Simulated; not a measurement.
# Si: response to strain

Consider Si in the diamond structure (space group Fd-3m, No. 227; a = 5.444 Å). Axes: x, y, z lie along the cube axes.

Strains are applied to the cell and any free atomic positions relax; under biaxial strain the out-of-plane vector relaxes too.

All numbers come from r2SCAN, PAW, 500 eV (no spin-orbit coupling).

Candidates:
(a) biaxial strain +2.00 %, plane normal [001], relaxed out of plane
(b) biaxial strain +0.50 %, plane normal [001], relaxed out of plane
(c) biaxial strain +1.00 %, plane normal [001], relaxed out of plane
(d) biaxial strain +3.00 %, plane normal [001], relaxed out of plane

**Question.** Order them by out-of-plane strain, lowest first.

**Answer.** (d) biaxial strain +3.00 %, plane normal [001], relaxed out of plane (-2.22 %), (a) biaxial strain +2.00 %, plane normal [001], relaxed out of plane (-1.48 %), (c) biaxial strain +1.00 %, plane normal [001], relaxed out of plane (-0.73 %), (b) biaxial strain +0.50 %, plane normal [001], relaxed out of plane (-0.37 %)

No phonon test of stability was made.
